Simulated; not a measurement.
# W: response to strain

Base system: W in the bcc (W type) structure (space group Im-3m, No. 229; relaxed with 0.1 eV smearing).

```yaml
crystal:
  lattice:
    - [-1.58442, 1.58442, 1.58442]
    - [1.58442, -1.58442, 1.58442]
    - [1.58442, 1.58442, -1.58442]
  atoms:
    - { symbol: W, position: [0.00000, 0.00000, 0.00000] }
```

Cartesian axes are those of the cell as printed.

Strains are applied to the cell and any free atomic positions relax.

Method: r2SCAN (PAW, without spin-orbit coupling).

Candidates:
(a) uniaxial strain ε_zz = +3.00 %
(b) uniaxial strain ε_zz = +2.00 %
(c) uniaxial strain ε_zz = +1.00 %
(d) uniaxial strain ε_zz = +1.50 %

Notes on the quantities. energy relative to the base: free energy F.

Question: Order them by energy relative to the base, lowest first.

Answer: (c) uniaxial strain ε_zz = +1.00 % (+2.7 meV/atom), (d) uniaxial strain ε_zz = +1.50 % (+5.9 meV/atom), (b) uniaxial strain ε_zz = +2.00 % (+10 meV/atom), (a) uniaxial strain ε_zz = +3.00 % (+23 meV/atom)

Whether these cells are dynamically stable was not tested. All final runs are without spin polarisation.
